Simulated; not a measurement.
Step 1 of the relaxation of H on the N site in zinc-blende BN, charge −1: positions (Å) and forces (eV/Å). All values below come from PBE, PAW (plane waves to 420 eV). 2×2×2 shifted k-points, spin-polarised from a moment of 1 μB. The relaxation began from the geometry relaxed at the charge before, with small random moves. Other starts of this defect can end lower.

```
64
Lattice="7.2497 0.0000 0.0000 0.0000 0.0000 -7.2497 0.0000 7.2497 0.0000" Properties=species:S:1:pos:R:3:forces:R:3 pbc="T T T"
B      0.0260    -0.0066    -0.0038    0.1911    1.1200   -0.2143
B     -0.0418     1.9196    -1.8861    0.0068   -0.6622    0.2906
B      1.9400     1.7370     0.1000   -0.8858   -0.8106   -0.5864
B      1.8328     0.0243    -1.7650   -0.8447   -0.0289   -1.5289
H      1.2869     2.3651    -0.5619   -0.2352    0.1167   -0.1643
N      0.8847     0.9520    -2.7246    0.9736   -0.0790    0.4972
N      2.7464     0.8668    -0.9150    1.3257    0.2472    0.9976
N      2.7018     2.7587    -2.6909   -0.2534   -0.4252   -0.9244
B     -0.0447     3.7234    -0.0912    0.2286   -0.8543    0.2827
B     -0.0172     5.4405    -1.8270    0.0079    0.7636   -0.2063
B      1.8120     5.4799    -0.0219    0.1265   -1.7518    0.4586
B      1.7394     3.7344    -1.8942    0.0938   -1.2259    0.4810
N      0.9251     6.3390    -0.9065   -0.7845    0.4264   -0.3795
N      0.8774     4.5909    -2.7845   -0.1283   -0.2509    0.6123
N      2.6574     4.5032    -0.9373    1.0820    1.3011    1.0924
N      2.7123     6.3604    -2.7253   -0.1650   -0.2498    0.2833
B      0.0137     0.0434    -3.6566   -0.1990   -0.2375    1.0599
B     -0.0141     1.8331    -5.4569    0.9373   -0.5108   -0.6110
B      1.8277     1.8473    -3.5980   -0.7244   -0.3769   -0.2253
B      1.8510    -0.0151    -5.4102   -1.2421    0.3732   -0.5826
N      0.8974     2.7028    -4.5533    0.4550    1.3862    0.0918
N      0.9452     0.8619    -6.3301   -0.2984    0.0764    1.0082
N      2.7196     0.9127    -4.5188    0.3209    0.0699    0.1629
N      2.7401     2.7147    -6.3187    1.1354   -0.1808    0.9495
B      0.0184     3.6697    -3.6501   -1.0634   -0.8625   -0.5721
B     -0.0324     5.4730    -5.4581    1.0920   -1.1496    0.1755
B      1.7731     5.4469    -3.6390    0.8850    0.7540   -0.1596
B      1.8131     3.6304    -5.4904   -0.3158   -0.5628    0.8374
N      0.9031     6.3492    -4.5277    0.0194    0.3497   -0.6250
N      0.9310     4.4983    -6.3800   -1.1831    1.7074   -0.2945
N      2.7108     4.5476    -4.5427   -0.3193   -0.0199   -0.3855
N      2.7259     6.3453    -6.3456    0.6413   -0.0813   -0.0936
B      3.6798    -0.0086    -0.0196   -0.9843    0.4075    0.1341
B      3.6305     1.7976    -1.8142   -0.4677    0.9048    0.4087
B      5.4701     1.8518     0.0043   -0.6154   -1.2216   -1.0352
B      5.4694     0.0109    -1.8198   -0.3944    0.7295    0.0694
N      4.5287     2.7032    -0.9034    0.0631    0.9508   -0.1937
N      4.5225     0.9318    -2.7216    0.4428   -0.5914   -0.4461
N      6.3656     0.9292    -0.9028    0.0757    0.2000   -0.3702
N      6.3126     2.7506    -2.7885   -0.0254    0.4166    0.5264
B      3.5941     3.6224     0.0306    0.2727   -0.3196   -1.5530
B      3.6065     5.4302    -1.7931   -0.0468    0.0345   -0.8205
B      5.4345     5.4867     0.0129   -0.3583   -0.7675   -0.9187
B      5.4455     3.6588    -1.8473   -0.7386   -0.5215    0.2985
N      4.5341     6.3539    -0.9174    0.2242   -0.2335    0.3856
N      4.5175     4.5518    -2.7290   -0.0558    0.2132   -0.1161
N      6.2919     4.6003    -0.9209    0.4841   -0.2675   -0.3598
N      6.3357     6.3724    -2.7282    0.3782   -0.0584   -0.3091
B      3.6196     0.0138    -3.6255    0.0418   -0.0250    0.3444
B      3.6150     1.8105    -5.4160    0.6260    0.4195   -0.2864
B      5.4156     1.8151    -3.6680    0.4294    0.6641    0.9733
B      5.4406     0.0194    -5.4474    0.1149    0.1018    0.0689
N      4.5372     2.7332    -4.5255   -0.8056   -0.0818   -0.8248
N      4.5503     0.9122    -6.3466   -0.2129    0.1415    0.2033
N      6.3474     0.9260    -4.5382   -0.4448   -0.1521   -0.7024
N      6.3496     2.7144    -6.4147    0.5510    1.2802    1.4491
B      3.6007     3.6721    -3.6497    0.3434   -0.8447    1.0449
B      3.6203     5.4420    -5.4481    0.0018    0.1178    0.0592
B      5.4241     5.4642    -3.6384    0.2321   -0.1757    0.2676
B      5.4063     3.6306    -5.4644    1.1520   -0.0216    0.1024
N      4.5342     6.3630    -4.5381   -0.2072   -0.0905   -0.1831
N      4.5305     4.5393    -6.3567   -0.5416    0.2998    0.1565
N      6.3352     4.5578    -4.5530   -0.1951   -0.1204   -0.3453
N      6.3503     6.3585    -6.3587   -0.2195    0.2398    0.2443
```

The cell's energy here lies 1.47 eV above the relaxed end, reached after 12 steps.
